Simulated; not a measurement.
Functionals compared on an hcp Mg slab with (0001) faces (10 atoms a cell, 10 planes), at the in-plane lattice given, in the program (plane waves, PAW). The structure was relaxed with PBE; the other rows are single points on it. Cutoff 420 eV (500 eV for r2SCAN).

End structure:

```xyz
10
Lattice="3.2090 0.0000 0.0000 -1.6045 2.7791 0.0000 0.0000 0.0000 40.5000" Properties=species:S:1:pos:R:3 pbc="T T T"
Mg     0.0000     1.8527     8.0978
Mg     1.6045     0.9264    10.7201
Mg     0.0000     1.8527    13.3012
Mg     1.6045     0.9264    15.8719
Mg     0.0000     1.8527    18.4389
Mg     1.6045     0.9264    21.0061
Mg     0.0000     1.8527    23.5731
Mg     1.6045     0.9264    26.1438
Mg     0.0000     1.8527    28.7249
Mg     1.6045     0.9264    31.3472
```

Model: 10-atom slab, 12x12x1 mesh, Fermi-Dirac 0.1 eV, dipole correction, all atoms relaxed; start symmetry kept, larger cells not searched; no spin, no spin-orbit, no U. These notes are the PBE run's.

```
functional  work function of the top face (eV)  rough cost of the single point
----------  ----------------------------------  ------------------------------
PBE                                       3.70                               –
r2SCAN                                       …  around 60 core-seconds (rough)
```

Task: What belongs in the gaps?

Result: 
- r2SCAN, work function of the top face (eV): 3.79

The program is a code for electronic structure.
